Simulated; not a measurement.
Data:

End structure of the (100) surface of silicon, from a spin-polarised start, ideal bulk-terminated 1x1 (bottom of the slab: dihydride, held):

```yaml
crystal:
  lattice:
    - [3.86787, 0.00000, 0.00000]
    - [0.00000, 3.86787, 0.00000]
    - [0.00000, 0.00000, 27.00000]
  atoms:
    - { symbol: Si, position: [0.50000, 0.00000, 0.34028] }
    - { symbol: Si, position: [0.50000, 0.50000, 0.39093] }
    - { symbol: Si, position: [0.00000, 0.50000, 0.44143] }
    - { symbol: Si, position: [0.00000, 0.00000, 0.49201] }
    - { symbol: Si, position: [0.50000, 0.00000, 0.54261] }
    - { symbol: Si, position: [0.50000, 0.50000, 0.59282] }
    - { symbol: Si, position: [0.00000, 0.50000, 0.64322] }
    - { symbol: Si, position: [0.00000, 0.00000, 0.69340] }
    - { symbol: H, position: [0.79395, 0.00000, 0.30519] }
    - { symbol: H, position: [0.20605, 0.00000, 0.30519] }
```

Slab: 10 atoms, 10.5 Å thick at the start with caps and adatoms (thin: gaps and levels are the slab's own); k 7x7x1, smearing 0.025 eV, dipole-corrected; 4 atoms held, the rest relaxed; held to the start's symmetry, so lower structures may exist; spin-polarised, no spin-orbit, no U. The slab shows no gap on its mesh. The starting moment vanished. In PBE it lies 0.86 eV a 1x1 cell over the lowest computed structure of the same composition (c(4x2) alternately buckled dimers).

Problem. What work function of the top face does PBE run with an electronic-structure code give?

Solution. 5.36 eV
